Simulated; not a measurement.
Structure of amorphous In16Zn8O32 (periodic cell): The frame is taken from the quench, at a set temperature of 300 K (mean kinetic temperature of the stretch 328 K), run with the CHGNet potential and a short-range wall. O atoms were pushed apart under 1.9 Å during the dynamics, to hinder bonds among them. The volume is set by the preparation, not predicted. It is a model cell: composition and starting density were chosen by hand, and all elements were melted together. Levels lie close to the Fermi energy in this frame, and no moments were tried. The stretch lasted under a few ps.

```yaml
crystal:
  lattice:
    - [9.17693, 0.00000, 0.00000]
    - [0.00000, 9.17693, 0.00000]
    - [0.00000, 0.00000, 9.17693]
  atoms:
    - { symbol: In, position: [0.01798, 0.54313, 0.91318] }
    - { symbol: In, position: [0.86890, 0.46549, 0.58084] }
    - { symbol: In, position: [0.38085, 0.62160, 0.97179] }
    - { symbol: In, position: [0.06762, 0.89312, 0.55757] }
    - { symbol: In, position: [0.24085, 0.88543, 0.23177] }
    - { symbol: In, position: [0.64087, 0.41897, 0.90613] }
    - { symbol: In, position: [0.82112, 0.11228, 0.69460] }
    - { symbol: In, position: [0.68906, 0.03381, 0.34060] }
    - { symbol: In, position: [0.82044, 0.42611, 0.21583] }
    - { symbol: In, position: [0.62119, 0.73274, 0.70475] }
    - { symbol: In, position: [0.39718, 0.04066, 0.53354] }
    - { symbol: In, position: [0.54029, 0.68560, 0.30050] }
    - { symbol: In, position: [0.51407, 0.03957, 0.88738] }
    - { symbol: In, position: [0.48780, 0.39182, 0.56646] }
    - { symbol: In, position: [0.14498, 0.93651, 0.89833] }
    - { symbol: In, position: [0.03157, 0.21022, 0.37861] }
    - { symbol: Zn, position: [0.89624, 0.15930, 0.00724] }
    - { symbol: Zn, position: [0.46487, 0.31024, 0.20455] }
    - { symbol: Zn, position: [0.18065, 0.53048, 0.32542] }
    - { symbol: Zn, position: [0.19216, 0.28259, 0.75321] }
    - { symbol: Zn, position: [0.23937, 0.65618, 0.65370] }
    - { symbol: Zn, position: [0.24849, 0.24243, 0.05900] }
    - { symbol: Zn, position: [0.76955, 0.83447, 0.97403] }
    - { symbol: Zn, position: [0.92993, 0.76911, 0.23626] }
    - { symbol: O, position: [0.39298, 0.21049, 0.68863] }
    - { symbol: O, position: [0.96662, 0.58381, 0.13893] }
    - { symbol: O, position: [0.18387, 0.04173, 0.41915] }
    - { symbol: O, position: [0.53640, 0.21856, 0.39803] }
    - { symbol: O, position: [0.74308, 0.03812, 0.92512] }
    - { symbol: O, position: [0.24327, 0.29796, 0.26057] }
    - { symbol: O, position: [0.34171, 0.55523, 0.48302] }
    - { symbol: O, position: [0.78365, 0.65581, 0.85989] }
    - { symbol: O, position: [0.46150, 0.90342, 0.35733] }
    - { symbol: O, position: [0.70653, 0.32474, 0.67452] }
    - { symbol: O, position: [0.04356, 0.91542, 0.11264] }
    - { symbol: O, position: [0.61762, 0.97109, 0.64271] }
    - { symbol: O, position: [0.32089, 0.01253, 0.04007] }
    - { symbol: O, position: [0.65155, 0.56912, 0.49148] }
    - { symbol: O, position: [0.23955, 0.42552, 0.93336] }
    - { symbol: O, position: [0.87071, 0.03673, 0.47250] }
    - { symbol: O, position: [0.97799, 0.44835, 0.39421] }
    - { symbol: O, position: [0.02827, 0.59039, 0.67454] }
    - { symbol: O, position: [0.59898, 0.47446, 0.16569] }
    - { symbol: O, position: [0.09678, 0.75564, 0.37199] }
    - { symbol: O, position: [0.95729, 0.91729, 0.75008] }
    - { symbol: O, position: [0.01521, 0.27154, 0.62309] }
    - { symbol: O, position: [0.52778, 0.24216, 0.00633] }
    - { symbol: O, position: [0.85540, 0.37882, 0.97533] }
    - { symbol: O, position: [0.08959, 0.16959, 0.92429] }
    - { symbol: O, position: [0.25847, 0.91036, 0.67546] }
    - { symbol: O, position: [0.72898, 0.82808, 0.21794] }
    - { symbol: O, position: [0.51804, 0.80428, 0.90276] }
    - { symbol: O, position: [0.33582, 0.67465, 0.19057] }
    - { symbol: O, position: [0.49054, 0.53717, 0.78198] }
    - { symbol: O, position: [0.85570, 0.19746, 0.22482] }
    - { symbol: O, position: [0.19790, 0.70308, 0.87698] }
```

Calculation: PBE, scalar-relativistic without spin-orbit coupling (plane waves to 420 eV, PAW). Sampling: the zone centre alone; Fermi-Dirac width 0.02 eV; no spin polarisation. One k-point is coarse where levels lie close to the Fermi energy, as here: forces can move by some tenths of an eV/Å on a denser mesh.

Task: What static pressure (without the ions' kinetic part) does the frame have on this sampling and cutoff?

Result: -2.43 GPa

Task: Which atoms bear the largest forces, and how large is the r.m.s. force component?

Result: O41 (2.33 eV/Å along [0.10, -0.42, -0.90]), In4 (1.88 eV/Å along [-0.75, -0.12, -0.65]), In2 (1.65 eV/Å along [-0.31, 0.04, 0.95]), O50 (1.42 eV/Å along [0.83, -0.49, 0.27]), O43 (1.33 eV/Å along [-0.02, 0.98, 0.20]), Zn22 (1.32 eV/Å along [-0.62, -0.41, -0.67]), In16 (1.27 eV/Å along [0.67, -0.24, 0.70]), In6 (1.21 eV/Å along [0.89, -0.44, -0.13]). The r.m.s. component is 0.53 eV/Å.
